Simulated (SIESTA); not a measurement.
SIESTA 5.4.2, DFT, PBE, numerical atomic orbitals DZP, PseudoDojo PBE standard norm-conserving (rewritten from UPF to PSML): hcp Ti, atoms displaced, 2 atoms. Basis and mesh were picked for this test and aren't claimed converged.

```text
SystemLabel siesta
NumberOfAtoms 2
NumberOfSpecies 1
%block ChemicalSpeciesLabel
  1 22 Ti
%endblock ChemicalSpeciesLabel
LatticeConstant 1.0 Ang
%block LatticeVectors
     2.951000000    0.000000000    0.000000000
    -1.475500000    2.555641000    0.000000000
     0.000000000    0.000000000    4.684000000
%endblock LatticeVectors
AtomicCoordinatesFormat Fractional
%block AtomicCoordinatesAndAtomicSpecies
     0.975757000    0.969993000    0.996723000 1
     0.322651000    0.656233000    0.504043000 1
%endblock AtomicCoordinatesAndAtomicSpecies
XC.functional GGA
XC.authors PBE
PAO.BasisSize DZP
PAO.EnergyShift 0.01 Ry
MeshCutoff 300 Ry
%block kgrid.MonkhorstPack
  12 0 0 0.0
  0 12 0 0.0
  0 0 10 0.0
%endblock kgrid.MonkhorstPack
ElectronicTemperature 1000 K
MaxSCFIterations 200
SCF.Mixer.Method Pulay
SCF.Mixer.Weight 0.1
SCF.Mixer.History 6
SCF.DM.Tolerance 1.0E-04
WriteForces true
UseTreeTimer true
Diag.ParallelOverK true
```

```bash
OMP_NUM_THREADS=2 mpirun -np 4 siesta input.fdf
```

The program reports k-points: 791, basis orbitals: 38, electrons: 24, real-space mesh: 30×30×50.

Machine: one whole node, AMD EPYC (Zen 5), 96 cores on 1 socket, no SMT, 12 L3 cache groups; 94 cores' worth of CPU time may be used.

On 4 ranks × 2 threads this takes 5.0 s. Wall times, medians of two to five repeats, each run alone on the node (launch to exit). Processes are pinned to neighbouring cores unless said otherwise. The times hold for this build (conda-forge: Open MPI, OpenBLAS, ScaLAPACK, ELSI, no OpenMP). Scratch files lie in a memory file system.

### Question
Speed this job up; the result has to stay within 1.0 meV/atom in energy, 10 meV/Å in forces (largest component), 0.050 GPa in pressure. Keep to 8 cores.

### Answer
This is not unique; one that fits is going from 4 ranks × 2 threads to 8 ranks, the fastest among the values tried that keep the result.

```diff
-OMP_NUM_THREADS=2 mpirun -np 4 siesta input.fdf
+OMP_NUM_THREADS=1 mpirun -np 8 siesta input.fdf
```

Time: 5.0 s to 3.1 s (1.6× as fast). The largest move is in solving for the density matrix (compute_dm): 2.9 s to 1.5 s. What the program resolved moves too: BlockSize from 10 to 5. These two results differ by: energy equal as printed, forces (largest component) under 0.001 meV/Å, pressure equal as printed. Others tried: 2 ranks × 4 threads (8.8 s); 1 rank × 8 threads, Diag.ParallelOverK = not set (17 s).
